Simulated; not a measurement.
**ZrN under a change: x(Y) = 0.25, 8 atoms, Cmmm**

Consider ZrN in the rock salt structure (space group Fm-3m, No. 225; a = 4.586 Å).

The other end (x = 1) is YN in the rock salt structure (space group Fm-3m, No. 225): 14.67 Å³/atom, gap 0.58 eV.

The change: Y replaces 25.0 % of the Zr, ordered in a cell of 8 atoms (starting symmetry Cmmm) and fully relaxed.

The values are results of plane-wave PAW DFT at the r2SCAN level (unnamed code 500 eV), no spin-orbit coupling, not measurements. Settings: 9×9×14 k-points, 0.05 eV Fermi–Dirac smearing, for the changed cell.

The volume per atom rises by 0.52 Å³ (12.06 Å³ → 12.58 Å³) and the shortest interatomic distance drops by 2.1 pm to 227.2 pm. The band gap stays zero and the mixing energy comes out as 0.00 eV/atom (to 0.01 eV only: unlike meshes or grids). The deviation of the volume from the linear (Vegard-type) interpolation amounts to -1.0 % and the mean first-shell distances amounts to Zr–N 2.309 Å (end compound 2.293 Å), Y–N 2.379 Å (end compound 2.448 Å).

Each cell is one ordered arrangement of few atoms, which overstates ordering effects compared with a random alloy. Whether these cells are dynamically stable was not tested. All final runs are without spin polarisation. An odd electron count without spin: YZr3N4 and ZrN.
